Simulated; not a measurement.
Surface energy of the (110) surface of NiAl in its 1x1 cell (cut with top plane Al + Ni, bottom plane Al + Ni), outermost plane spacing 2.05 Å in the ideal cut, worked from total energies, which count from the potentials' own zero.

Computed with PBE (plane waves to 420 eV, PAW).

Set-up: 14 atoms, Al7Ni7, 12.3 Å thick at the start; mesh 13x9x1; 0.1 eV smearing; dipole correction on; all atoms relaxed; held to the start's symmetry, so lower structures may exist; no spin (magnetic order not tried), no spin-orbit, no U.

| quantity | value |
|---|---|
| slab, Al7Ni7 | -44647.3792 eV |
| bulk cell, AlNi, on the slab's in-plane mesh | -6378.5299 eV |
| area of one face | 11.831 Å² |

What surface energy follows, as the mean over the slab's two faces?

the slab holds N = 7 bulk cells, so E(slab) − N·E(bulk) = 2.330 eV. Divided by 2A = 23.66 Å² this is 98.5 meV/Å², and with 1 eV/Å² = 16.02 J/m², γ = 1.58 J/m².
